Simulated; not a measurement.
Formation energy of the bound charge states of C vacancy + C vacancy + Cr interstitial in diamond (start: the C site; C 1.55 Å away; midway between the emptied sites; 64-site cell, 2×2×2 shifted sampling) against the Fermi level, impurity bounded by its compound with the host (Δμ(C) = 0.14 eV, Δμ(Cr) = -0.14 eV, bounded by Cr23C6 (Fm-3m); only phases computed here count, gases as isolated molecules at 0 K). The numbers are results of PBE, PAW (plane waves to 420 eV), not measurements.

Set-up: 64-site cell; 2×2×2 shifted k-points; host gap 4.13 eV; charged states image-corrected; no Hubbard U; corrections pass 1 eV, so highly charged states may be off by several tenths; flagged in the runs: a doubtful potential alignment, a strain field that reaches the edge of the cell.

Left out: charge +1 (level within 0.1 eV of a band edge or past it).

```
E_F − E_VBM (eV)  q = 0  q = −1  q = −2
----------------  -----  ------  ------
0.00               7.48    8.20   10.88
0.52               7.48    7.69    9.85
1.03               7.48    7.17    8.82
1.55               7.48    6.66    7.79
2.06               7.48    6.14    6.75
2.58               7.48    5.62    5.72
3.10               7.48    5.11    4.69
3.61               7.48    4.59    3.66
4.13               7.48    4.08    2.63
```

Crossings of the lowest lines: (0/−1) at 0.73 eV; (−1/−2) at 2.68 eV.
